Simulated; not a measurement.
# O interstitial (zinc-blende InP host)

Computed with PBE, PAW (plane waves to 420 eV). A supercell of 64 sites (2×2×2 repeats of a cell of 8 atoms) was used; the energies come from a 2×2×2 shifted sampling of its zone. Site at the start: void with 4In nearest. Finite-size correction: monopole term and site-potential alignment. Dielectric constants: PBE linear response of the host. Host gap at this level: 0.44 eV. Finite-size and sampling errors can reach tenths of an eV here. The semilocal functional narrows the gap, so deep levels can fall outside it. Spin–orbit coupling is left out, which matters for these heavy elements. Each state is the lowest found from its start.

Formation energies E_f are given with the Fermi level at the valence-band maximum. Chemical conditions: In-rich (Δμ(O) = -2.59 eV, bounded by bixbyite In2O3; only phases computed here count, gases as isolated molecules at 0 K); P-rich (Δμ(O) = -2.69 eV, bounded by P2O5 (Pnma); only phases computed here count, gases as isolated molecules at 0 K). Reference phases: O: O2 molecule in a box.

The name describes the start; the neighbours show where the atoms ended.

Charges with a result: +1, 0, −1, −2. Others weren't obtained, and one of them could lie lower, also by skipping a charge.

| charge | moment (μB) | largest move off a lattice site (Å) | neighbours of the last O atom of the defect at the end (Å) | image correction with alignment (eV) | E_f, In-rich (eV) | E_f, P-rich (eV) |
|---|---|---|---|---|---|---|
| +1† | fractional | 0.32 | In 2.26, In 2.26, In 2.26, In 2.26 | 0.02 | – | – |
| 0† | not spin-polarised | 0.33 | In 2.26, In 2.26, In 2.26, In 2.26 | 0.00 | 3.62 | 3.71 |
| −1† | fractional | 0.33 | In 2.26, In 2.26, In 2.26, In 2.26 | 0.09 | – | – |
| −2 | not spin-polarised | 0.33 | In 2.25, In 2.25, In 2.25, In 2.25 | 0.30 | 3.76 | 3.86 |

† Not settled in this cell, so no level is given: charge +1: fractional moment, a level filled in part, carriers not clearly localised, level within 0.1 eV of a band edge or past it; charge 0: a level filled in part, carriers not clearly localised, level within 0.1 eV of a band edge or past it; charge −1: fractional moment, a level filled in part, carriers not clearly localised.

No other site or start that was run ended lower by more than 0.1 eV.

Flagged in the runs: a doubtful potential alignment.
